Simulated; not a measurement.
Consider a (001) superlattice of 3 unit cells of SrTiO3 and 6 of KNbO3 (both in the cubic perovskite type), in-plane lattice that of KTaO3; the cell holds Sr3O27Ti3K6Nb6 (KNbO3 held in this type, which need not be the stable form; untilted, as the cell's symmetry holds it, where a distortion can lie lower; the superlattice is P4mm before and after relaxation, which allows polar shifts along the normal).

Calculation: PBE (plane waves to 420 eV, PAW). No spin–orbit coupling; the runs are not spin-polarised. Its k-point mesh 9×9×1, Fermi–Dirac width 0.05 eV.

Question: Predict its period.

Answer: 
- period = 36.60 Å
- in-plane lattice vector = 4.025 Å
- strain of bulk SrTiO3 held on this lattice, in plane and along the normal = +2.24 %, then -1.30 %
